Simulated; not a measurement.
# Worked example: self-consistent single point of V3Ir (Pm-3n, 8 atoms in the cell) in the unnamed code

Level of theory: PBEsol, default PAW files made with PBE (plane waves; the unnamed code).

The input file:

Unnamed-code input:
```yaml
crystal:
  lattice:
    - [4.786000, 0.000000, 0.000000]
    - [0.000000, 4.786000, 0.000000]
    - [0.000000, 0.000000, 4.786000]
  atoms:
    - { symbol: Ir, position: [0.000000, 0.000000, 0.000000] }
    - { symbol: Ir, position: [0.500000, 0.500000, 0.500000] }
    - { symbol: V, position: [0.250000, 0.000000, 0.500000], spin: 2.0 }
    - { symbol: V, position: [0.500000, 0.750000, 0.000000], spin: 2.0 }
    - { symbol: V, position: [0.750000, 0.000000, 0.500000], spin: 2.0 }
    - { symbol: V, position: [0.500000, 0.250000, 0.000000], spin: 2.0 }
    - { symbol: V, position: [0.000000, 0.500000, 0.750000], spin: 2.0 }
    - { symbol: V, position: [0.000000, 0.500000, 0.250000], spin: 2.0 }
kpoints:
  mp_grid: { grid: [6, 6, 6] }
hamiltonian:
  xc: pbesol
  pseudopotentials: { kind: paw }
magnetization:
  spin_polarized: true
scf:
  occupations: { method: cold, width: 0.02 Ry }
output:
  forces: true
  eigenvalues: true
  stress: true
```

Output (repeated stretches shortened):

```
WARN basis.ecutwfc = 420 eV, the default
WARN dft: RAYON_NUM_THREADS=1 ignored (pool sized by the plan → 1); use --threads N
Pseudopotentials: kind: paw
Pseudopotential: Ir, paw, valence charge 17
Pseudopotential: V, paw, valence charge 13
Crystal: 8 atoms, lattice volume = 109.627 Å³
Basis set: ecut = 420 eV, 2103 PW (Γ), exchange–correlation on 64×64×64 points (8 copies of the dense FFT grid, shifted against one another)
Bands: 75, of which v1, the nominal top of the filled ones, is band 56 counted from 1 (55 counted from 0)
Symmetry: 48 space group operations
Space group: Pm-3n (ITA 223), of the structure as read, at distance tolerance 4.8e-5 Å
Magnetic group: BNS 223.104 (UNI 1606), of the structure as read, at distance tolerance 4.8e-5 Å
k-points: 20 of 216
PAW frozen core: Ir, regenerated for the run's functional, and the local potential with it
PAW frozen core: V, regenerated for the run's functional, and the local potential with it
Initial density: superposition of atomic densities (chi_scale 0.1, normalization cell, long waves kept (reshape's long-wave potential 0.00 eV rms))
Starting moments: Σ|m| = 12 μB on 6 of 8 sites
Initial wavefunctions: pseudopotential atomic-orbital guess
Eigensolver: davidson
Functional: x = pbesol(κ = 0.804, μ = 0.12345679012345678), c = pbesol(β = 0.046)
SCF iter   1: F=—  HF=-40917.339645 eV  |F-HF|=—  |Δ(HF+E_count)|=         —  Δρ=1.32e-1 (↑1.32e-1 ↓1.15e-1)  dr2=1.54e1  dr2_m=1.28e1  M=0.770 μB ∫|m|=1.658 μB  β_m=0.30  ethr=3.10e-3  ⟨swp⟩=3.6  Hψ=7948  notcnv=0
Mixer restart at iter 1: flushing history
all-band conjugate gradients solve this SCF's bands
preconditioner: auto → Kerker (q_TF=auto, 2.738 Å⁻¹)
spin=Collinear: Kerker preconditioning applied to the charge; magnetization (m = ρ↑ − ρ↓) channel mixes plain (no charge-response kernel on spin).
SCF iter   2: F=—  HF=-40914.978723 eV  |F-HF|=—  |Δ(HF+E_count)|=    2.36e0  Δρ=9.36e-2 (↑9.36e-2 ↓8.02e-2)  dr2=5.17e0  dr2_m=6.72e0  M=0.673 μB ∫|m|=1.333 μB  β_m=0.63  ethr=3.10e-3  ⟨swp⟩=2.0  Hψ=4726  notcnv=0  defer=315
   [... lines left out ...]
SCF iter  10: F=—  HF=-40913.729387 eV  |F-HF|=—  |Δ(HF+E_count)|=   6.82e-6  S|Δr|=    0.00e0  Δρ=1.04e-4 (↑1.02e-4 ↓1.04e-4)  dr2=7.59e-5  dr2_m=1.53e-9  M=0.000 μB ∫|m|=0.000 μB  β_m=0.81  ethr=1.04e-8  ⟨swp⟩=2.0  Hψ=5006  notcnv=0  defer=266
SCF iter  11: F=—  HF=-40913.729380 eV  |F-HF|=—  |Δ(HF+E_count)|=   7.67e-6  S|Δr|=    0.00e0  Δρ=3.15e-5 (↑3.15e-5 ↓3.04e-5)  dr2=3.96e-6  dr2_m=4.93e-10  M=0.000 μB ∫|m|=0.000 μB  β_m=0.73  ethr=1.04e-8  ⟨swp⟩=2.0  Hψ=4424  notcnv=0  defer=266
SCF iter  12: F=—  HF=-40913.729379 eV  |F-HF|=—  |Δ(HF+E_count)|=   9.52e-7  S|Δr|=    0.00e0  Δρ=1.12e-5 (↑1.12e-5 ↓1.08e-5)  dr2=5.14e-7  dr2_m=1.43e-10  M=0.000 μB ∫|m|=0.000 μB  β_m=0.86  ethr=3.54e-9  ⟨swp⟩=2.0  Hψ=3266  notcnv=0  defer=266
SCF iter  13: F=-40913.729379 eV  HF=-40913.729379 eV  |F-HF|=5.96e-8  |Δ(HF+E_count)|=   1.39e-7  S|Δr|=    0.00e0  Δρ=4.41e-6 (↑4.41e-6 ↓4.18e-6)  dr2=6.86e-8  dr2_m=2.59e-11  M=0.000 μB ∫|m|=0.000 μB  ethr=8.93e-11  ⟨swp⟩=7.2  Hψ=11498  notcnv=0
SCF 1 converged in 13 iterations: F = -40913.729379 eV  dr2 = 6.86e-8
WARN: the starting moments were not kept: the SCF closed with an absolute magnetisation of 1.2e-5 μB, where they sum to 12 μB in size (6 sites) …
Stability not checked (fill_not_monotonic)
SCF converged after 13 iterations
Magnetization: 0.0000 μB (56.0000 up, 56.0000 down)
Absolute magnetization: 0.0000 μB (∫|ρ↑−ρ↓|, with the PAW one-centre terms)
Spin contamination: 0.0000 ħ² per cell (⟨S²⟩ above its minimum at these occupations)
Per-site moments (μB) at R_I (Å): [(-1.721476195085344e-6, 1.1036253257198805), (-1.7214761951211862e-6, 1.1036253257198805), (1.1573707215153773e-6, 0.9871125), (1.1573707214899763e-6, 0.9871125), (1.1573707216325573e-6, 0.9871125), [...]
Free energy (F): -40913.729379 eV
Harris-Foulkes:  -40913.729379 eV  (|F-HF|=5.96e-8)
Internal energy: -40913.763685 eV  (E = F + TS)
E sigma→0 (E₀):  -40913.740814 eV
Entropy (-TS):   0.034307 eV (4.288 meV/atom)
Fermi energy:    18.852533 eV
--- Per-component energies (eV) ---
  E_band       = -1111.899594
  E_kinetic    = 3256.178290
  E_local      = -7686.729900  (includes V_loc(G=0)·N_el)
  E_nonlocal   = -118.474412
  E_hartree    = 3336.629635
  E_xc         = -1310.648949
  E_vxc        = -1589.585931  (∫ρ·V_xc dr)
  E_paw        = -24691.617769  (= ΣΔE_a)
  E_vpaw       = -1646.563204  (= ΣTr[D̂ρ^β])
   [... lines left out ...]
  max |Σ_I F_I| component: 3.24e-17 eV/Å
--- Stress (GPa, compression-positive) ---
       -8.763540      -0.000000       0.000000
       -0.000000      -8.763540       0.000000
       -0.000000       0.000000      -8.763540
  P = ⅓ Tr σ = -8.7635 GPa (-87.635 kbar)
  The stress holds the Pulay correction. Without it, at fixed plane waves, as pw.x and ABINIT print it: P = -8.8393 GPa
--- Band table (eV; the first three rows and the last of 40) ---
  k-point 0 ↑: bands = ["-73.6340", "-73.6338", "-45.1268", "-45.0650", "-45.0650", "-44.8863", "-44.8863", "-44.8863", "-30.4657", "-30.4657", "-30.4657", "-30.4623", "-30.4623", "-30.4623", "-19.4818", "-19.4818", "-19.3736", "-19.1944", [...]
  k-point 1 ↑: bands = ["-73.6339", "-73.6339", "-45.1202", "-45.0683", "-45.0558", "-44.8996", "-44.8863", "-44.8863", "-30.4656", "-30.4656", "-30.4646", "-30.4626", "-30.4626", "-30.4616", "-19.4785", "-19.4504", "-19.3386", "-19.1931", [...]
  k-point 2 ↑: bands = ["-73.6339", "-73.6339", "-45.1056", "-45.0773", "-45.0271", "-44.9353", "-44.8863", "-44.8863", "-30.4654", "-30.4654", "-30.4634", "-30.4634", "-30.4621", "-30.4605", "-19.4700", "-19.4471", "-19.1907", "-19.1907", [...]
  k-point 19 ↓: bands = ["-73.6339", "-73.6339", "-44.9873", "-44.9873", "-44.9873", "-44.9873", "-44.9873", "-44.9873", "-30.4615", "-30.4615", "-30.4615", "-30.4615", "-30.4615", "-30.4615", "-19.1582", "-19.1582", "-19.0294", "-19.0294", [...]
```

The run converged in 13 iterations.

The starting cell comes from a database of published, mostly measured structures (it also holds non-ambient and calculated ones), without a prior relaxation at this level. Spin-orbit coupling is off. The starting moments vanished: the run ended non-magnetic, which need not be the lowest state. The program warned that a starting moment was not kept. With a pressure of about -9 GPa the cell is away from its equilibrium volume at this level. The unnamed code's pressure includes its estimate of the finite-basis (Pulay) stress.
